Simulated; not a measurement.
Start from InAs in the zinc blende structure (space group F-43m, No. 216; a = 6.186 Å). Axes: x, y, z lie along the cube axes.

Computed with PBE (PAW; 420 eV plane waves; no SOC).

For the base:

| Property | Result |
|---|---|
| Shortest interatomic distance | 2.679 Å |

It is then changed as follows: uniaxial stress, 2 GPa compression along z, with the cell and atoms free to relax against it.

Question: Predict the new shortest interatomic distance.

Answer: The shortest interatomic distance decreases by 0.0103 Å, from 2.679 Å to 2.668 Å.

Question: How does this affect the energy relative to the base?

Answer: The energy rises by 9.9 meV/atom.

Load acts through the strain it causes; cell and atoms are relaxed under it. Beyond what the load breaks, stability against distortions was not tested. All final runs are without spin polarisation.
